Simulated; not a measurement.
Start of a relaxation of (PbTiO3)4/(SrVO3)4 cubic perovskite (001) superlattice on SrVO3 (PbTiO3 held in this type, which need not be the stable form; untilted, as the cell's symmetry holds it, where a distortion can lie lower):

```yaml
crystal:
  lattice:
    - [3.85821, 0.00000, 0.00000]
    - [0.00000, 3.85821, 0.00000]
    - [0.00000, 0.00000, 31.54364]
  atoms:
    - { symbol: Pb, position: [0.00000, 0.00000, 0.00000] }
    - { symbol: O, position: [0.50000, 0.50000, 0.00000] }
    - { symbol: Ti, position: [0.50000, 0.50000, 0.06384] }
    - { symbol: O, position: [0.50000, 0.00000, 0.06384] }
    - { symbol: O, position: [0.00000, 0.50000, 0.06384] }
    - { symbol: Pb, position: [0.00000, 0.00000, 0.12769] }
    - { symbol: O, position: [0.50000, 0.50000, 0.12769] }
    - { symbol: Ti, position: [0.50000, 0.50000, 0.19153] }
    - { symbol: O, position: [0.50000, 0.00000, 0.19153] }
    - { symbol: O, position: [0.00000, 0.50000, 0.19153] }
    - { symbol: Pb, position: [0.00000, 0.00000, 0.25537] }
    - { symbol: O, position: [0.50000, 0.50000, 0.25537] }
    - { symbol: Ti, position: [0.50000, 0.50000, 0.31922] }
    - { symbol: O, position: [0.50000, 0.00000, 0.31922] }
    - { symbol: O, position: [0.00000, 0.50000, 0.31922] }
    - { symbol: Pb, position: [0.00000, 0.00000, 0.38306] }
    - { symbol: O, position: [0.50000, 0.50000, 0.38306] }
    - { symbol: Ti, position: [0.50000, 0.50000, 0.44690] }
    - { symbol: O, position: [0.50000, 0.00000, 0.44690] }
    - { symbol: O, position: [0.00000, 0.50000, 0.44690] }
    - { symbol: Sr, position: [0.00000, 0.00000, 0.50940] }
    - { symbol: O, position: [0.50000, 0.50000, 0.50940] }
    - { symbol: V, position: [0.50000, 0.50000, 0.57056] }
    - { symbol: O, position: [0.50000, 0.00000, 0.57056] }
    - { symbol: O, position: [0.00000, 0.50000, 0.57056] }
    - { symbol: Sr, position: [0.00000, 0.00000, 0.63172] }
    - { symbol: O, position: [0.50000, 0.50000, 0.63172] }
    - { symbol: V, position: [0.50000, 0.50000, 0.69287] }
    - { symbol: O, position: [0.50000, 0.00000, 0.69287] }
    - { symbol: O, position: [0.00000, 0.50000, 0.69287] }
    - { symbol: Sr, position: [0.00000, 0.00000, 0.75403] }
    - { symbol: O, position: [0.50000, 0.50000, 0.75403] }
    - { symbol: V, position: [0.50000, 0.50000, 0.81519] }
    - { symbol: O, position: [0.50000, 0.00000, 0.81519] }
    - { symbol: O, position: [0.00000, 0.50000, 0.81519] }
    - { symbol: Sr, position: [0.00000, 0.00000, 0.87634] }
    - { symbol: O, position: [0.50000, 0.50000, 0.87634] }
    - { symbol: V, position: [0.50000, 0.50000, 0.93750] }
    - { symbol: O, position: [0.50000, 0.00000, 0.93750] }
    - { symbol: O, position: [0.00000, 0.50000, 0.93750] }
```

Method: PBE (plane waves to 420 eV, PAW). Scalar-relativistic, without spin–orbit coupling; the runs are not spin-polarised. Its k-point mesh 10×10×1, Fermi–Dirac width 0.05 eV.

Held fixed: cell quantities a, b, angles; free forces relaxed under 0.02 eV/Å.

Question: What does it relax into, and how much energy is released?

Answer: The energy falls by 0.047 eV, and the end has space group P4mm, which the start had and the run cannot lower.

```yaml
crystal:
  lattice:
    - [3.85821, 0.00000, 0.00000]
    - [0.00000, 3.85821, 0.00000]
    - [0.00000, 0.00000, 31.71469]
  atoms:
    - { symbol: Pb, position: [0.00000, 0.00000, 0.00022] }
    - { symbol: O, position: [0.50000, 0.50000, 0.99885] }
    - { symbol: Ti, position: [0.50000, 0.50000, 0.06274] }
    - { symbol: O, position: [0.50000, 0.00000, 0.06278] }
    - { symbol: O, position: [0.00000, 0.50000, 0.06278] }
    - { symbol: Pb, position: [0.00000, 0.00000, 0.12750] }
    - { symbol: O, position: [0.50000, 0.50000, 0.12710] }
    - { symbol: Ti, position: [0.50000, 0.50000, 0.19118] }
    - { symbol: O, position: [0.50000, 0.00000, 0.19114] }
    - { symbol: O, position: [0.00000, 0.50000, 0.19114] }
    - { symbol: Pb, position: [0.00000, 0.00000, 0.25537] }
    - { symbol: O, position: [0.50000, 0.50000, 0.25526] }
    - { symbol: Ti, position: [0.50000, 0.50000, 0.31960] }
    - { symbol: O, position: [0.50000, 0.00000, 0.31945] }
    - { symbol: O, position: [0.00000, 0.50000, 0.31945] }
    - { symbol: Pb, position: [0.00000, 0.00000, 0.38336] }
    - { symbol: O, position: [0.50000, 0.50000, 0.38341] }
    - { symbol: Ti, position: [0.50000, 0.50000, 0.44791] }
    - { symbol: O, position: [0.50000, 0.00000, 0.44873] }
    - { symbol: O, position: [0.00000, 0.50000, 0.44873] }
    - { symbol: Sr, position: [0.00000, 0.00000, 0.50975] }
    - { symbol: O, position: [0.50000, 0.50000, 0.51061] }
    - { symbol: V, position: [0.50000, 0.50000, 0.57192] }
    - { symbol: O, position: [0.50000, 0.00000, 0.57178] }
    - { symbol: O, position: [0.00000, 0.50000, 0.57178] }
    - { symbol: Sr, position: [0.00000, 0.00000, 0.63224] }
    - { symbol: O, position: [0.50000, 0.50000, 0.63252] }
    - { symbol: V, position: [0.50000, 0.50000, 0.69291] }
    - { symbol: O, position: [0.50000, 0.00000, 0.69307] }
    - { symbol: O, position: [0.00000, 0.50000, 0.69307] }
    - { symbol: Sr, position: [0.00000, 0.00000, 0.75406] }
    - { symbol: O, position: [0.50000, 0.50000, 0.75401] }
    - { symbol: V, position: [0.50000, 0.50000, 0.81512] }
    - { symbol: O, position: [0.50000, 0.00000, 0.81493] }
    - { symbol: O, position: [0.00000, 0.50000, 0.81493] }
    - { symbol: Sr, position: [0.00000, 0.00000, 0.87601] }
    - { symbol: O, position: [0.50000, 0.50000, 0.87547] }
    - { symbol: V, position: [0.50000, 0.50000, 0.93586] }
    - { symbol: O, position: [0.50000, 0.00000, 0.93566] }
    - { symbol: O, position: [0.00000, 0.50000, 0.93566] }
```
